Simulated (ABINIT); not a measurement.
# Worked example: self-consistent single point of LiAl3 (I4/mmm, 4 atoms in the cell) in ABINIT

Computed with PBEsol, norm-conserving pseudopotentials (PseudoDojo nc-sr-04 PBEsol standard) (plane waves; ABINIT).

The input file:

```
# LiAl3, PseudoDojo nc-sr-04 PBEsol standard
pp_dirpath "./"
pseudos "Li.upf, Al.upf"
acell 9.3139840200 9.3139840200 9.3139840200
rprim
        -0.4094881631    0.4094881631    0.8152538799
         0.4094881631   -0.4094881631    0.8152538799
         0.4094881631    0.4094881631   -0.8152538799
natom 4
ntypat 2
znucl 3 13
typat 1 2 2 2
xcart
         0.0000000000    0.0000000000    0.0000000000
         0.0000000000    3.8139662072    3.7966308046
         3.8139662072    0.0000000000    3.7966308046
         0.0000000000   -0.0000000000    7.5932616092
ecut 37
occopt 3
tsmear 0.00367493
nband 11
kptopt 1
ngkpt 9 9 9
nshiftk 1
shiftk 0 0 0
nstep 80
tolvrs 1.0e-11
prtwf 0
prtden 0
```

The program printed (abridged):

```
 Symmetries : space group I4/m m m (#139); Bravais tI (body-center tetrag.)

 -outvars: echo values of preprocessed input variables --------
            acell      9.3139840200E+00  9.3139840200E+00  9.3139840200E+00 Bohr
             ecut      3.70000000E+01 Hartree
              ixc     -116133
         kptrlatt        9    0    0      0    9    0      0    0    9
          kptrlen      6.86513917E+01
            natom           4
            nband          11
            ngfft          54      54      54
             nkpt          75
            nstep          80
             nsym          16
           ntypat           2
           occopt           3
            rprim     -4.0948816310E-01  4.0948816310E-01  8.1525387990E-01
                       4.0948816310E-01 -4.0948816310E-01  8.1525387990E-01
                       4.0948816310E-01  4.0948816310E-01 -8.1525387990E-01
          spgroup         139
           tolvrs      1.00000000E-11
           tsmear      3.67493000E-03 Hartree
            typat      1  2  2  2
             xred      0.0000000000E+00  0.0000000000E+00  0.0000000000E+00
                       7.5000000000E-01  2.5000000000E-01  5.0000000000E-01
                       2.5000000000E-01  7.5000000000E-01  5.0000000000E-01
                       5.0000000000E-01  5.0000000000E-01  0.0000000000E+00
            znucl        3.00000   13.00000

== DATASET  1 ==================================================================

 Real(R)+Recip(G) space primitive vectors, cartesian coordinates (Bohr,Bohr^-1):
 R(1)= -3.8139662  3.8139662  7.5932616  G(1)=  0.0000000  0.1310971  0.0658479
 R(2)=  3.8139662 -3.8139662  7.5932616  G(2)=  0.1310971  0.0000000  0.0658479
 R(3)=  3.8139662  3.8139662 -7.5932616  G(3)=  0.1310971  0.1310971  0.0000000
 Unit cell volume ucvol=  4.4181661E+02 bohr^3
 Angles (23,13,12)=  1.31654628E+02  1.31654628E+02  7.07750546E+01 degrees

 getcut: wavevector=  0.0000  0.0000  0.0000  ngfft=  54  54  54
         ecut(hartree)=     37.000   => boxcut(ratio)=   2.11737

12 -116133 1 -1 1944                          pspcod,pspxc,lmax,lloc,mmax
     nproj     2     2     0

12 -116133 2 -1 1876                          pspcod,pspxc,lmax,lloc,mmax
     nproj     2     2     2

   5.59665050E+01                                ecore*ucvol(ha*bohr**3)

_setup2: Arith. and geom. avg. npw (full set) are    4749.129    4749.119

--- !BeginCycle
solver: {iscf: 7, nstep: 80, nline: 4, wfoptalg: 0, }
tolerances: {tolvrs: 1.00E-11, }
...

     iter   Etot(hartree)      deltaE(h)  residm     vres2
 ETOT  1  -14.115239828555    -1.412E+01 3.826E-02 1.669E+01
 ETOT  2  -14.126259958113    -1.102E-02 7.853E-03 1.081E+00
 ETOT  3  -14.126308617762    -4.866E-05 8.500E-04 8.724E-03
 ETOT  4  -14.126308998615    -3.809E-07 5.353E-04 8.291E-05
 ETOT  5  -14.126309004023    -5.408E-09 3.353E-04 1.565E-06
 ETOT  6  -14.126309004075    -5.176E-11 4.309E-04 9.338E-09
 ETOT  7  -14.126309004075    -3.908E-14 3.614E-04 7.339E-11
 ETOT  8  -14.126309004075    -3.677E-13 3.752E-04 6.684E-13

 At SCF step    8       vres2   =  6.68E-13 < tolvrs=  1.00E-11 =>converged.

 Cartesian components of stress tensor (hartree/bohr^3)
  sigma(1 1)=  4.46631509E-05  sigma(3 2)=  0.00000000E+00
  sigma(2 2)=  4.46631509E-05  sigma(3 1)=  0.00000000E+00
  sigma(3 3)=  3.42686624E-05  sigma(2 1)=  0.00000000E+00

 ----iterations are completed or convergence reached----

 reduced coordinates (array xred) for    4 atoms
       0.000000000000      0.000000000000      0.000000000000
       0.750000000000      0.250000000000      0.500000000000
       0.250000000000      0.750000000000      0.500000000000
       0.500000000000      0.500000000000      0.000000000000
 cartesian forces (eV/Angstrom) at end:
    1     -0.00000000000000    -0.00000000000000    -0.00000000000000
    2     -0.00000000000000    -0.00000000000000    -0.00000000000000
    3     -0.00000000000000    -0.00000000000000    -0.00000000000000
    4     -0.00000000000000    -0.00000000000000    -0.00000000000000
 frms,max,avg= 0.0000000E+00 0.0000000E+00   0.000E+00  0.000E+00  0.000E+00 e/A
 length scales=  9.313984020000  9.313984020000  9.313984020000 bohr
              =  4.928748064555  4.928748064555  4.928748064555 angstroms
 Fermi (or HOMO) energy (hartree) =   0.22237   Average Vxc (hartree)=  -0.34620
 Eigenvalues (hartree) for nkpt=  75  k points:
 kpt#   1, nband= 11, wtk=  0.00137, kpt=  0.0000  0.0000  0.0000 (reduced coord)
  -1.44852   -0.14079    0.14785    0.20865    0.21298    0.21298    0.24414    0.24414
   0.26939    0.27051    0.27805
      occupation numbers for kpt#   1
   2.00000    2.00000    2.00000    1.95329    1.85577    1.85577    0.00534    0.00534
   0.00001    0.00000    0.00000
 prteigrs : prtvol=0 or 1, do not print more k-points.

--- !EnergyTerms
comment             : Components of total free energy in Hartree
kinetic             :  7.70576597271829E+00
hartree             :  1.75213095237243E+00
xc                  : -4.85301606390827E+00
Ewald energy        : -1.08355584798867E+01
psp_core            :  1.26673611133022E-01
local_psp           : -4.76179146567710E+00
non_local_psp       : -3.25885978427050E+00
internal            : -1.41246552575188E+01
'-kT*entropy'       : -1.65374655642327E-03
total_energy        : -1.41263090040752E+01
total_energy_eV     : -3.84396416834866E+02
band_energy         : -2.15476158803802E+00
...

-Cartesian components of stress tensor (GPa)         [Pressure= -1.2121E+00 GPa]
- sigma(1 1)=  1.31403505E+00  sigma(3 2)=  0.00000000E+00
- sigma(2 2)=  1.31403505E+00  sigma(3 1)=  0.00000000E+00
- sigma(3 3)=  1.00821869E+00  sigma(2 1)=  0.00000000E+00

 Calculation completed.
```

The run converged in 8 iterations.

The starting cell comes from a database of computed structures (which also holds hypothetical and non-ambient phases and stackings), without a prior relaxation at this level. Its lattice was rescaled by a random factor within 2.5 % of one.

Cost on one core of a shared machine: roughly 90 s.
